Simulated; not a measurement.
Effect of biaxial strain −1.71 %, plane normal [001], relaxed out of plane on SiS2

Consider SiS$_{2}$ (space group I-42d, No. 122; a = 5.651 Å, c = 8.719 Å). Axes: x, y, z lie along a, b, c of the conventional cell.

Perturbation: compressive biaxial strain of 1.71 % in the plane normal to [001], as in epitaxy on a mismatched substrate; the out-of-plane cell vector and the atoms relax.

Method: DFT with PBE, PAW potentials and a 420 eV plane-wave cutoff, without spin-orbit coupling. Γ-centred 8×8×8 mesh, Fermi–Dirac width 0.05 eV.

Volume per atom: 22.79 Å³ (base 23.20 Å³)
Space group: I-42d (No. 122) (base I-42d (No. 122))
Energy relative to the base (free energy F): +1.1 meV/atom
Pressure (mean of the normal stresses, compression positive): 0.29 GPa (base 0.00 GPa)
Band gap: 3.19 eV (base 3.27 eV)
Gap character: indirect, S → Γ (base indirect, S₀ → M–S (67 % along))
Smallest direct gap: 3.23 eV (base 3.29 eV)
Electron mass: 0.43 mₑ out of plane, 0.63 mₑ in plane (off the special points)
Out-of-plane strain: +1.69 %
Ratio −ε⊥/ε∥: 0.99
Mean in-plane stress (compression positive): +0.4 GPa

Final structure (turned so that z lies along the plane normal):

```
SiS2
1.0
    5.55417     0.00000     0.00000
    0.00000     5.55417     0.00000
    2.77708    -2.77708     4.43336
Si S
2 4
Direct
  0.25000   0.25000   0.50000
  0.00000   0.00000   0.00000
  0.34395   0.62500   0.75000
  0.62500   0.90605   0.25000
  0.90605   0.12500   0.75000
  0.12500   0.34395   0.25000
```

Masses are band curvatures over ±0.01 Å⁻¹ around the edge. No phonon test of stability was made.
